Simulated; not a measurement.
# PBE against PBEsol+U: LiCrO2

The parent structure is LiCrO2 (space group R-3m, No. 166; a = 2.9447 Å, c = 14.3920 Å (hexagonal axes); ferromagnetic).

(Cell as relaxed with PBE.)

Levels (PAW): PBE (420 eV, no spin-orbit coupling); PBEsol+U (U_eff on d states: Cr 3.70 eV), no spin-orbit coupling.

Each level relaxes its own structure.

| quantity | PBE | PBEsol+U |
|---|---|---|
| volume per atom | 9.01 Å³ | 8.81 Å³ |
| lattice parameter a | 2.945 Å | 2.927 Å |
| lattice parameter c | 14.392 Å | 14.261 Å |
| band gap | 1.15 eV | 2.95 eV |
| gap character | indirect, k = (0.308, 0.308, -0.462) in the run's primitive reciprocal basis → F | indirect, k = (0.385, 0.385, -0.462) in the run's primitive reciprocal basis → k = (0.308, 0.308, -0.462) in the run's primitive reciprocal basis |
| magnetic state | ferromagnetic | ferromagnetic |
| largest site moment | 2.42 μB | 2.48 μB |

PBE's volume per atom lies 0.192 Å³ above PBEsol+U's (2.2 %); PBE's lattice parameter a lies 0.018 Å above PBEsol+U's (0.6 %); PBE's lattice parameter c lies 0.131 Å above PBEsol+U's (0.9 %); PBE's band gap lies 1.80 eV below PBEsol+U's; both gaps are indirect, but their band edges lie at different k-points; PBE's largest site moment lies 0.06 μB below PBEsol+U's; the two agree on the magnetic state. Neither level is exact; PBEsol+U is the comparison here, not a measurement.

Whether these cells are dynamically stable was not tested. No Hubbard U is applied in the runs without +U and the magnetic state is the run's own (LiCrO2 ferromagnetic); other magnetic orders, which need larger cells, were not tried and can change the gap. PBE's gap joins edges of opposite spin (a spin-flip gap); PBEsol+U's joins edges of the same spin. The U values are a database's picks, fitted on other projectors than the ortho-atomic ones used here.
